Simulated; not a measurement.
A 145-atom cell of Al on the Si site + 1 H in 6H silicon carbide, charge 0, off equilibrium (a step of a relaxation). Level of theory: PBE, PAW (plane waves to 420 eV). Γ-point k-points, no spin polarisation. The relaxation began from host sites, with small random moves. Other starts of this defect can end lower.

```
145
Lattice="9.285 0.000 0.000 0.000 10.721 0.000 0.000 0.000 15.186" Properties=species:S:1:pos:R:3 pbc="T T T"
Si    -0.003     0.013     7.602
Si     0.019    -0.066    15.140
Al     0.019     2.237     2.677
Si     0.007     1.776    12.672
Si    -0.013     3.591     5.098
Si     0.001     3.578    10.135
Si     1.549     0.908     5.106
Si     1.554     0.893    10.131
Si     1.550     2.699     7.615
Si     1.530     2.653    15.177
Si     1.579     4.501     2.499
Si     1.551     4.468    12.646
C     -0.004    -0.289     1.802
C      0.000     0.008     9.505
C     -0.025     1.830     4.515
C      0.033     1.756    14.591
C     -0.003     3.583     7.010
C     -0.002     3.568    12.032
C      1.554     0.900     6.979
C      1.551     0.892    12.034
C      1.606     2.738     1.906
C      1.553     2.692     9.516
C      1.560     4.465     4.447
C      1.551     4.467    14.536
Si    -0.002     5.386     7.600
Si     0.004     5.351    15.169
Si     0.007     7.122     2.538
Si     0.003     7.138    12.636
Si     0.001     8.921     5.068
Si     0.001     8.939    10.120
Si     1.554     6.250     5.059
Si     1.549     6.261    10.114
Si     1.553     8.054     7.587
Si     1.556     8.013    15.165
Si     1.580     9.768     2.514
Si     1.558     9.822    12.637
C      0.019     5.314     1.894
C      0.003     5.373     9.502
C      0.007     7.138     4.433
C      0.003     7.137    14.542
C      0.000     8.940     6.963
C      0.000     8.932    12.016
C      1.550     6.261     6.960
C      1.547     6.253    12.021
C      1.560     7.963     1.887
C      1.551     8.056     9.492
C      1.557     9.823     4.432
C      1.564     9.801    14.536
Si     3.096     0.005     7.592
Si     3.099    -0.010    15.188
Si     3.093     1.808     2.556
Si     3.095     1.781    12.657
Si     3.091     3.583     5.053
Si     3.099     3.582    10.130
Si     4.643     0.901     5.059
Si     4.648     0.902    10.127
Si     4.639     2.691     7.598
Si     4.644     2.671    15.183
Si     4.651     4.466     2.533
Si     4.641     4.458    12.645
C      3.088    -0.020     1.892
C      3.092     0.010     9.501
C      3.107     1.808     4.431
C      3.101     1.773    14.554
C      3.095     3.579     6.957
C      3.099     3.574    12.024
C      4.644     0.897     6.960
C      4.646     0.897    12.025
C      4.649     2.684     1.905
C      4.645     2.694     9.500
C      4.646     4.475     4.433
C      4.646     4.450    14.545
Si     3.096     5.369     7.587
Si     3.102     5.352    15.170
Si     3.111     7.136     2.535
Si     3.100     7.146    12.637
Si     3.086     8.947     5.043
Si     3.097     8.941    10.114
Si     4.645     6.263     5.057
Si     4.644     6.265    10.115
Si     4.650     8.053     7.578
Si     4.642     8.033    15.179
Si     4.647     9.830     2.520
Si     4.645     9.826    12.654
C      3.115     5.364     1.893
C      3.099     5.371     9.495
C      3.092     7.148     4.435
C      3.106     7.140    14.537
C      3.091     8.944     6.951
C      3.103     8.935    12.011
C      4.641     6.263     6.962
C      4.648     6.255    12.014
C      4.643     8.039     1.903
C      4.644     8.048     9.489
C      4.643     9.830     4.421
C      4.648     9.825    14.541
Si     6.183     0.011     7.591
Si     6.196    -0.007    15.187
Si     6.180     1.796     2.565
Si     6.192     1.786    12.650
Si     6.182     3.595     5.077
Si     6.184     3.583    10.127
Si     7.743     0.931     5.068
Si     7.739     0.902    10.131
Si     7.733     2.691     7.610
Si     7.708     2.678    15.193
Si     7.699     4.495     2.502
Si     7.743     4.468    12.648
C      6.188    -0.013     1.881
C      6.192     0.014     9.496
C      6.185     1.774     4.416
C      6.201     1.780    14.549
C      6.187     3.574     6.971
C      6.189     3.571    12.021
C      7.733     0.903     6.977
C      7.743     0.892    12.029
C      7.665     2.743     1.894
C      7.737     2.689     9.507
C      7.745     4.485     4.444
C      7.734     4.471    14.535
Si     6.190     5.375     7.595
Si     6.183     5.356    15.173
Si     6.175     7.142     2.534
Si     6.186     7.138    12.643
Si     6.201     8.957     5.039
Si     6.188     8.940    10.119
Si     7.734     6.264     5.063
Si     7.735     6.263    10.117
Si     7.737     8.057     7.593
Si     7.740     8.016    15.170
Si     7.731     9.745     2.517
Si     7.731     9.811    12.633
C      6.176     5.368     1.894
C      6.191     5.372     9.498
C      6.192     7.159     4.434
C      6.181     7.135    14.539
C      6.189     8.942     6.947
C      6.188     8.933    12.014
C      7.739     6.262     6.966
C      7.739     6.252    12.018
C      7.735     7.963     1.887
C      7.740     8.051     9.496
C      7.740     9.821     4.432
C      7.718     9.803    14.534
H     -0.026     0.704     2.186
```

Question: Which atoms (counted from 1) feel the largest forces, and how much energy is released by the end of this relaxation?

Answer: 
```
atom      Fx     Fy     Fz  size (eV/Å)
-----  -----  -----  -----  -----------
C21     1.46   0.07  -1.20         1.90
C15     0.73  -0.75   1.02         1.46
Si10    0.98   0.70   0.68         1.38
C16    -1.16  -0.10  -0.24         1.18
Si131  -1.05  -0.23   0.30         1.12
Si99    0.26  -0.06  -1.05         1.08
```
Relaxation lowers the energy by 0.70 eV.
